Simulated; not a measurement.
## Several settings converged on a (111) slab of Ge (cut from a parent of space group no. 227; 6 atoms in the cell)

```yaml
crystal:
  lattice:
    - [4.02081, 0.00000, 0.00000]
    - [2.01041, 3.48213, 0.00000]
    - [0.00000, 0.00000, 23.02820]
  atoms:
    - { symbol: Ge, position: [0.25000, 0.25000, 0.30397] }
    - { symbol: Ge, position: [0.25000, 0.25000, 0.41090] }
    - { symbol: Ge, position: [0.58333, 0.58333, 0.44654] }
    - { symbol: Ge, position: [0.58333, 0.58333, 0.55346] }
    - { symbol: Ge, position: [0.91667, 0.91667, 0.58910] }
    - { symbol: Ge, position: [0.91667, 0.91667, 0.69603] }
```

Base method: PBE, PAW files (plane waves).

Base settings: basis.ecutwfc = 420 eV; kpoints.mp_grid.grid = 7 7 1; hamiltonian.xc = pbe; hamiltonian.pseudopotentials = {kind: paw} (the program's default PAW files); scf.occupations.method = fermi_dirac; scf.occupations.width = 0.01 eV.

The count of work is k-points × plane waves × bands × iterations; it is no time. 

**The k-point mesh**

Only quantities that move along the ladder and can be compared are tabulated.

| kpoints.mp_grid.grid | free energy less the last step's (meV/atom) | largest difference of a force vector from the last step's (eV/Å) | count of work / last |
|---|---|---|---|
| 2 2 1 | 271.35 | 1.151 | 0.069 |
| 3 3 1 | 153.59 | 0.381 | 0.077 |
| 4 4 1 | 41.78 | 0.419 | 0.10 |
| 5 5 1 | 8.47 | 0.145 | 0.13 |
| 6 6 1 | 4.47 | 0.129 | 0.13 |
| 7 7 1 | 2.70 | 0.026 | 0.15 |
| 8 8 1 | 0.44 | 0.055 | 0.16 |
| 9 9 1 | 0.55 | 0.035 | 0.26 |
| 11 11 1 | -0.44 | 0.038 | 0.26 |
| 13 13 1 | -0.49 | 0.027 | 0.38 |
| 15 15 1 | -0.17 | 0.007 | 0.49 |
| 18 18 1 | -0.20 | 0.050 | 0.61 |
| 21 21 1 | -0.19 | 0.009 | 0.79 |
| 24 24 1 | 0.00 | 0.000 | 1.0 |

Coarsest kpoints.mp_grid.grid that holds the forces within 0.02 eV/Å of the last step, with all finer ones: 21 21 1; the step before is off by 0.050 eV/Å.

Coarsest kpoints.mp_grid.grid that holds the free energy within 1 meV/atom of the last step, with all finer ones: 8 8 1, at 0.16 of the last step's count of work; the step before is off by 2.7 meV/atom.

**The depth of the slab**

On a (111) slab of Ge (cut from a parent of space group no. 227; 2 atoms in the cell), and deeper slabs.

Surface energy = (E_slab − N e_bulk)/2A, with e_bulk from the bulk crystal on its finest mesh (256 k-points); errors per atom of slab and bulk, whose meshes differ, grow with N.

The mesh stays at the base's, so the ladder's end is converged at best in this setting alone.

Only quantities that move along the ladder and can be compared are tabulated.

| atoms | unrelaxed surface energy (J/m²) | count of work / last |
|---|---|---|
| 2 | 1.813 | 0.024 |
| 4 | 1.861 | 0.062 |
| 6 | 1.835 | 0.12 |
| 8 | 1.880 | 0.24 |
| 10 | 1.877 | 0.31 |
| 12 | 1.871 | 0.44 |
| 14 | 1.871 | 0.70 |
| 18 | 1.878 | 1.0 |

Smallest size that holds the unrelaxed surface energy within 0.05 J/m² of the last step, with all finer ones: 4, at 0.062 of the last step's count of work; the step before is off by 0.065 J/m².

On the base run: the starting cell has typed, rounded lattice constants, without a prior relaxation at this level. The slab is cut from that crystal, and its faces are unrelaxed. The cut runs through the closely spaced double layers, so each surface atom keeps one bond and has three broken ones; the usual (111) face breaks only one bond per surface atom and costs less energy, so the surface energies above aren't those of that face. Its lattice was rescaled by up to half a per cent. Spin polarisation is off, though cut faces can carry moments; the slab shows no gap.

Keys are those of the program.
